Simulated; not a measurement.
Step 1 of the relaxation of B vacancy in MgB2 (P6/mmm), charge 0: positions (Å) and forces (eV/Å). Calculation: PBE, PAW (plane waves to 420 eV). 4×4×4 shifted k-points, no spin polarisation. The relaxation began from host sites. No random moves were made, so the site's symmetry is held.

```
107
Lattice="9.2264 0.0000 0.0000 0.0000 10.6538 0.0000 0.0000 0.0000 10.5707" Properties=species:S:1:pos:R:3:forces:R:3 pbc="T T T"
Mg     0.0000     0.0000     0.0000    0.0000   -0.0445    0.0153
Mg     1.5377     2.6634     0.0000    0.0409    0.0342   -0.0033
B      0.0000     3.5513     1.7618    0.0000    1.7595    0.0000
B      1.5377     0.8878     1.7618    1.5595   -0.9332    0.0000
B      1.5377     4.4391     1.7618   -0.1003   -1.1680    0.0000
Mg     0.0000     0.0000     3.5236    0.0000   -0.0445   -0.0153
Mg     1.5377     2.6634     3.5236    0.0409    0.0342    0.0033
B      0.0000     1.7756     5.2854    0.0000    0.0139   -0.0334
B      0.0000     3.5513     5.2854    0.0000   -0.0012   -0.0281
B      1.5377     0.8878     5.2854    0.0145   -0.0208   -0.0262
B      1.5377     4.4391     5.2854   -0.0055    0.0287    0.0319
Mg     0.0000     0.0000     7.0472    0.0000   -0.0079    0.0000
Mg     1.5377     2.6634     7.0472    0.0161    0.0054    0.0000
B      0.0000     1.7756     8.8089    0.0000    0.0139    0.0334
B      0.0000     3.5513     8.8089    0.0000   -0.0012    0.0281
B      1.5377     0.8878     8.8089    0.0145   -0.0208    0.0262
B      1.5377     4.4391     8.8089   -0.0055    0.0287   -0.0319
Mg     0.0000     5.3269     0.0000    0.0000    0.0087   -0.0283
Mg     1.5377     7.9903     0.0000   -0.0188   -0.0488    0.0100
B      0.0000     7.1025     1.7618    0.0000    0.0302    0.0000
B      0.0000     8.8781     1.7618    0.0000   -0.4615    0.0000
B      1.5377     6.2147     1.7618   -0.2854    0.1734    0.0000
B      1.5377     9.7659     1.7618   -0.9951    0.6788    0.0000
Mg     0.0000     5.3269     3.5236    0.0000    0.0087    0.0283
Mg     1.5377     7.9903     3.5236   -0.0188   -0.0488   -0.0100
B      0.0000     7.1025     5.2854    0.0000    0.0083    0.0067
B      0.0000     8.8781     5.2854    0.0000    0.0028   -0.0211
B      1.5377     6.2147     5.2854   -0.0087   -0.0288   -0.0162
B      1.5377     9.7659     5.2854    0.0064    0.0144    0.0288
Mg     0.0000     5.3269     7.0472    0.0000    0.0147    0.0000
Mg     1.5377     7.9903     7.0472    0.0189    0.0045    0.0000
B      0.0000     7.1025     8.8089    0.0000    0.0083   -0.0067
B      0.0000     8.8781     8.8089    0.0000    0.0028    0.0211
B      1.5377     6.2147     8.8089   -0.0087   -0.0288    0.0162
B      1.5377     9.7659     8.8089    0.0064    0.0144   -0.0288
Mg     3.0755     0.0000     0.0000    0.0077   -0.0095   -0.0642
Mg     4.6132     2.6634     0.0000    0.0000    0.0956   -0.0464
B      3.0755     1.7756     1.7618   -0.9329    0.6027    0.0000
B      3.0755     3.5513     1.7618    0.3251    0.2030    0.0000
B      4.6132     0.8878     1.7618    0.0000   -0.6962    0.0000
B      4.6132     4.4391     1.7618    0.0000   -0.0548    0.0000
Mg     3.0755     0.0000     3.5236    0.0077   -0.0095    0.0642
Mg     4.6132     2.6634     3.5236    0.0000    0.0956    0.0464
B      3.0755     1.7756     5.2854    0.0070    0.0012    0.0225
B      3.0755     3.5513     5.2854   -0.0113   -0.0258   -0.0267
B      4.6132     0.8878     5.2854    0.0000   -0.0036   -0.0148
B      4.6132     4.4391     5.2854    0.0000    0.0478    0.0114
Mg     3.0755     0.0000     7.0472    0.0124   -0.0084    0.0000
Mg     4.6132     2.6634     7.0472    0.0000   -0.0260    0.0000
B      3.0755     1.7756     8.8089    0.0070    0.0012   -0.0225
B      3.0755     3.5513     8.8089   -0.0113   -0.0258    0.0267
B      4.6132     0.8878     8.8089    0.0000   -0.0036    0.0148
B      4.6132     4.4391     8.8089    0.0000    0.0478   -0.0114
Mg     3.0755     5.3269     0.0000    0.0634    0.0082    0.0246
Mg     4.6132     7.9903     0.0000    0.0000    0.0044    0.0355
B      3.0755     7.1025     1.7618   -0.1506   -0.1629    0.0000
B      3.0755     8.8781     1.7618    0.3122    0.1889    0.0000
B      4.6132     6.2147     1.7618    0.0000    0.2024    0.0000
B      4.6132     9.7659     1.7618    0.0000    0.0089    0.0000
Mg     3.0755     5.3269     3.5236    0.0634    0.0082   -0.0246
Mg     4.6132     7.9903     3.5236    0.0000    0.0044   -0.0355
B      3.0755     7.1025     5.2854    0.0010    0.0304    0.0075
B      3.0755     8.8781     5.2854   -0.0010   -0.0171   -0.0108
B      4.6132     6.2147     5.2854    0.0000   -0.0474   -0.0051
B      4.6132     9.7659     5.2854    0.0000    0.0045    0.0096
Mg     3.0755     5.3269     7.0472    0.0055    0.0057    0.0000
Mg     4.6132     7.9903     7.0472    0.0000    0.0066    0.0000
B      3.0755     7.1025     8.8089    0.0010    0.0304   -0.0075
B      3.0755     8.8781     8.8089   -0.0010   -0.0171    0.0108
B      4.6132     6.2147     8.8089    0.0000   -0.0474    0.0051
B      4.6132     9.7659     8.8089    0.0000    0.0045   -0.0096
Mg     6.1509     0.0000     0.0000   -0.0077   -0.0095   -0.0642
Mg     7.6887     2.6634     0.0000   -0.0409    0.0342   -0.0033
B      6.1509     1.7756     1.7618    0.9329    0.6027    0.0000
B      6.1509     3.5513     1.7618   -0.3251    0.2030    0.0000
B      7.6887     0.8878     1.7618   -1.5595   -0.9332    0.0000
B      7.6887     4.4391     1.7618    0.1003   -1.1680    0.0000
Mg     6.1509     0.0000     3.5236   -0.0077   -0.0095    0.0642
Mg     7.6887     2.6634     3.5236   -0.0409    0.0342    0.0033
B      6.1509     1.7756     5.2854   -0.0070    0.0012    0.0225
B      6.1509     3.5513     5.2854    0.0113   -0.0258   -0.0267
B      7.6887     0.8878     5.2854   -0.0145   -0.0208   -0.0262
B      7.6887     4.4391     5.2854    0.0055    0.0287    0.0319
Mg     6.1509     0.0000     7.0472   -0.0124   -0.0084    0.0000
Mg     7.6887     2.6634     7.0472   -0.0161    0.0054    0.0000
B      6.1509     1.7756     8.8089   -0.0070    0.0012   -0.0225
B      6.1509     3.5513     8.8089    0.0113   -0.0258    0.0267
B      7.6887     0.8878     8.8089   -0.0145   -0.0208    0.0262
B      7.6887     4.4391     8.8089    0.0055    0.0287   -0.0319
Mg     6.1509     5.3269     0.0000   -0.0634    0.0082    0.0246
Mg     7.6887     7.9903     0.0000    0.0188   -0.0488    0.0100
B      6.1509     7.1025     1.7618    0.1506   -0.1629    0.0000
B      6.1509     8.8781     1.7618   -0.3122    0.1889    0.0000
B      7.6887     6.2147     1.7618    0.2854    0.1734    0.0000
B      7.6887     9.7659     1.7618    0.9951    0.6788    0.0000
Mg     6.1509     5.3269     3.5236   -0.0634    0.0082   -0.0246
Mg     7.6887     7.9903     3.5236    0.0188   -0.0488   -0.0100
B      6.1509     7.1025     5.2854   -0.0010    0.0304    0.0075
B      6.1509     8.8781     5.2854    0.0010   -0.0171   -0.0108
B      7.6887     6.2147     5.2854    0.0087   -0.0288   -0.0162
B      7.6887     9.7659     5.2854   -0.0064    0.0144    0.0288
Mg     6.1509     5.3269     7.0472   -0.0055    0.0057    0.0000
Mg     7.6887     7.9903     7.0472   -0.0189    0.0045    0.0000
B      6.1509     7.1025     8.8089   -0.0010    0.0304   -0.0075
B      6.1509     8.8781     8.8089    0.0010   -0.0171    0.0108
B      7.6887     6.2147     8.8089    0.0087   -0.0288    0.0162
B      7.6887     9.7659     8.8089   -0.0064    0.0144   -0.0288
```

The cell's energy here lies 0.77 eV above the relaxed end, reached after 5 steps.
